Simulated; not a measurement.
## Short convergence ladders for BAs (R3m, 2 atoms in the cell)

```
CELL_PARAMETERS angstrom
      0.00000     2.38283     2.38283
      2.38283     0.00000     2.38283
      2.38283     2.38283     0.00000
ATOMIC_POSITIONS crystal
  B  0.00606 0.00606 0.00606
  As 0.25000 0.25000 0.25000
```

Base method: PBE (plane waves, PAW).

Base settings: basis.ecutwfc = 420 eV; kpoints.mp_grid.grid = 9 9 9; hamiltonian.xc = pbe; hamiltonian.pseudopotentials = {kind: paw} (the program's default PAW files); scf.occupations.method = fermi_dirac; scf.occupations.width = 0.02 eV.

The count of work is k-points × plane waves × bands × iterations; it is no time. 

**The cutoff for other potential files**

Level: DFT, PBE, plane waves, harder PAW files (source: dft).

In this ladder: hamiltonian.pseudopotentials = {kind: paw, source: dft}.

The second cell is the first with its lattice scaled by 0.98.

The mesh stays at the base's, so the ladder's end is converged at best in this setting alone.

The first pressure column holds the program's estimate of the finite-basis (Pulay) stress, which hides part of the cutoff error; the other is without it.

Only quantities that move along the ladder and can be compared are tabulated.

```csv
basis.ecutwfc,free energy less the last step's (meV/atom),energy of the compressed cell less the first (meV/atom),pressure (GPa),pressure without the Pulay estimate (GPa),largest difference of a force vector from the last step's (eV/Å),count of work / last
320 eV,783.56,41.20,4.10,-49.01,0.032,0.10
390 eV,115.16,42.98,4.07,-5.60,0.005,0.14
495 eV,9.18,43.51,4.00,3.26,0.001,0.20
605 eV,1.15,43.34,3.94,3.85,0.000,0.29
710 eV,0.19,43.34,3.94,3.93,0.000,0.37
850 eV,0.08,43.33,3.94,3.94,0.000,0.45
1065 eV,0.04,43.33,3.94,3.94,0.000,0.64
1420 eV,0.00,43.33,3.94,3.94,0.000,1.0
```

Coarsest basis.ecutwfc that holds the energy of the compressed cell less the first within 0.2 meV/atom of the last step, with all finer ones: 495 eV, at 0.20 of the last step's count of work; the step before is off by 0.35 meV/atom.

Coarsest basis.ecutwfc that holds the pressure without the Pulay estimate within 1 GPa of the last step, with all finer ones: 495 eV, at 0.20 of the last step's count of work; the step before is off by 9.5 GPa.

Coarsest basis.ecutwfc that holds the pressure within 0.05 GPa of the last step, with all finer ones: 605 eV, at 0.29 of the last step's count of work; the step before is off by 0.06 GPa.

The energy difference between the two cells stays within 1 meV/atom of the last step's from 390 eV on, the total only from 710 eV on: much of the error is common to both cells and cancels.

At the lowest cutoff the pressure without the Pulay estimate lies 53.0 GPa under the last step's, the usual sign of Pulay stress in an incomplete plane-wave basis.

**The cutoff for other potential files**

Level: DFT, PBE, plane waves, norm-conserving files (source: dft).

In this ladder: hamiltonian.pseudopotentials = {kind: nc, source: dft}.

The second cell is the first with its lattice scaled by 0.98.

The mesh stays at the base's, so the ladder's end is converged at best in this setting alone.

The first pressure column holds the program's estimate of the finite-basis (Pulay) stress, which hides part of the cutoff error; the other is without it.

Only quantities that move along the ladder and can be compared are tabulated.

```csv
basis.ecutwfc,free energy less the last step's (meV/atom),energy of the compressed cell less the first (meV/atom),pressure (GPa),pressure without the Pulay estimate (GPa),largest difference of a force vector from the last step's (eV/Å),count of work / last
515 eV,40860.53,177.69,-0.02,-1519.70,0.053,0.12
630 eV,12522.90,78.61,4.75,-713.84,0.017,0.14
800 eV,1184.80,37.30,3.87,-120.24,0.009,0.24
970 eV,36.27,43.52,3.96,-3.09,0.001,0.27
1145 eV,0.95,43.53,3.99,3.97,0.000,0.36
1370 eV,0.66,43.53,3.99,3.98,0.000,0.46
1715 eV,0.31,43.51,3.98,3.98,0.000,0.64
2285 eV,0.00,43.50,3.98,3.98,0.000,1.0
```

Coarsest basis.ecutwfc that holds the pressure within 0.2 GPa of the last step, with all finer ones: 800 eV, at 0.24 of the last step's count of work; the step before is off by 0.77 GPa.

Coarsest basis.ecutwfc that holds the pressure without the Pulay estimate within 0.1 GPa of the last step, with all finer ones: 1145 eV, at 0.36 of the last step's count of work; the step before is off by 7.1 GPa.

Coarsest basis.ecutwfc that holds the forces within 0.005 eV/Å of the last step, with all finer ones: 970 eV, at 0.27 of the last step's count of work; the step before is off by 0.009 eV/Å.

The energy difference between the two cells stays within 1 meV/atom of the last step's from 970 eV on, the total only from 1145 eV on: much of the error is common to both cells and cancels.

At the lowest cutoff the pressure without the Pulay estimate lies 1520 GPa under the last step's, the usual sign of Pulay stress in an incomplete plane-wave basis.

On the base run: the starting cell has typed, rounded lattice constants, without a prior relaxation at this level. Its lattice was rescaled by up to half a per cent. One atom was moved a little off its site on purpose. In the base run, with a pressure of about 4 GPa the cell is away from its equilibrium volume at this level.

Keys are those of the program.
